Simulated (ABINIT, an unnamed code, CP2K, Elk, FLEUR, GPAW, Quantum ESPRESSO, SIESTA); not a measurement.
# Code comparison for TiAl (P1, 2 atoms in the cell)

Self-consistent single point, at a second geometry (lattice scaled by 0.98). First geometry:

```
TiAl
1.0
    2.83000     0.00000     0.00000
    0.00000     2.83000     0.00000
    0.00000     0.00000     4.07000
Ti Al
1 1
Direct
  0.00372   0.98463   0.01185
  0.49628   0.51537   0.48815
```

Shared settings, as the unnamed code writes them: kpoints.mp_grid.grid = 8 8 6; scf.occupations.method = fermi_dirac; scf.occupations.width = 0.136 eV. Potentials and cutoffs stand in the table.

| code | model | ΔF from the first geometry (meV/atom) | pressure (GPa) | largest force (eV/Å) | cutoff |
|---|---|---|---|---|---|
| FLEUR | PBE, all-electron FLAPW (FLEUR), scalar-relativistic valence | 25.6 | – | 0.847 | Kmax 4.2 1/bohr |
| GPAW | PBE, GPAW PAW datasets PBE (gpaw-data 1.0.1) | 26.6 | 8.32 | 0.844 | 800 eV |
| unnamed code | PBE, default PAW files | 24.1 | 8.02 | 0.835 | default |
| Elk | PBE, all-electron FP-LAPW, Elk's shipped species files, APW+lo basis with extra local orbitals | 27.2 | – | – | rgkmax 7.5 |
| SIESTA | GGA PBE, numerical atomic orbitals TZP, PseudoDojo PBE standard norm-conserving potentials (rewritten from UPF to PSML) | 12.8 | 6.09 | 0.824 | grid 300 Ry |
| CP2K | PBE, GPW, TZVP-MOLOPT-SR-GTH basis, GTH-PBE potentials (GTH_POTENTIALS) | 24.5 | 8.11 | 0.842 | grid 600 Ry |
| Quantum ESPRESSO | PBE, SSSP 1.1.2 efficiency (PBE) pseudopotentials | 24.1 | 8.07 | 0.839 | 50 Ry |
| ABINIT | PBE, norm-conserving pseudopotentials (PseudoDojo nc-sr-05 PBE standard) | 23.3 | 7.92 | 0.842 | 42 Ha |

Size of the force on each atom (eV/Å): Sizes of forces hide their directions.

| code | Ti1 | Al2 |
|---|---|---|
| FLEUR | 0.837 | 0.847 |
| GPAW | 0.844 | 0.844 |
| unnamed code | 0.835 | 0.835 |
| SIESTA | 0.821 | 0.824 |
| CP2K | 0.842 | 0.836 |
| Quantum ESPRESSO | 0.839 | 0.839 |
| ABINIT | 0.842 | 0.842 |

A dash marks a value that a program does not give, or that is left out as unsure.

On the unnamed code's run: spin polarisation is off.

The spread over the programs that give each value: ΔF from the first geometry within 14.4 meV/atom; pressure within 2.23 GPa; largest force within 0.023 eV/Å.

SIESTA and CP2K use small atom-centred bases, whose incompleteness enters pressures, forces and empty levels differently from a plane-wave cutoff. FLEUR and Elk treat all electrons, but the usual bases taken here (sphere radii, linearisation, local orbitals, empty states) were not tested for convergence, so the values are no reference for the others. The unnamed code's pressure is given at a fixed set of plane waves, as the other plane-wave codes print theirs; with its correction for the finite basis it is 8.06 GPa. In the pressure, SIESTA (by 1.95) lies more than 1 GPa from the median of the plane-wave programs.

The starting cell has typed, rounded lattice constants, without a prior relaxation at this level. Its atoms were displaced at random from the sites of space group no. 123. For this run, on top of that: lattice scaled by 0.98.

Keys are those of the unnamed code.
